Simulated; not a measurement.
The parent structure is PbS (space group Cmcm, No. 63; a = 4.1113 Å, b = 11.6263 Å, c = 4.2692 Å; a cell from a computed database, its experimental status unchecked; a molecular crystal). Axes: x, y, z lie along a, b, c of the conventional cell.

(Cell as relaxed with PBE-D3(BJ).)

Levels (PAW, earlier PAW set): PBE-D3(BJ) (420 eV, without spin-orbit coupling); r2SCAN+rVV10 (500 eV, scalar-relativistic without spin-orbit coupling).

Each level relaxes its own structure.

```
base             PBE-D3(BJ)  r2SCAN+rVV10
---------------  ----------  ------------
volume per atom    25.51 Å³      25.81 Å³
band gap            1.06 eV       1.34 eV
```

Perturbation: uniaxial stress, 2 GPa compression along z; all other stress components relax to zero.

```csv
quantity,PBE-D3(BJ),r2SCAN+rVV10
band gap,0.98 eV,1.23 eV
gap character,"indirect, Σ₀–Γ (27 % along) → k = (0.444, 0.444, 0) in the run's primitive reciprocal basis","indirect, Σ₀–Γ (27 % along) → Y"
smallest direct gap,1.04 eV,1.42 eV
shift of the gap caused by the change,-0.08 eV,-0.11 eV
```

PBE-D3(BJ)'s band gap lies 0.25 eV below r2SCAN+rVV10's; they disagree on the gap character; PBE-D3(BJ)'s smallest direct gap lies 0.388 eV below r2SCAN+rVV10's; PBE-D3(BJ)'s shift of the gap caused by the change lies 0.03 eV above r2SCAN+rVV10's. Neither level is exact; r2SCAN+rVV10 is the comparison here, not a measurement.

With Pb present, leaving out spin-orbit coupling can change the band edges. Load acts through the strain it causes; cell and atoms are relaxed under it. Beyond what the load breaks, stability against distortions was not tested. The D3 term's C6 switches between coordination references near this geometry, which can add small steps to energies. This is not the structure that PbS has at room temperature and ambient pressure.
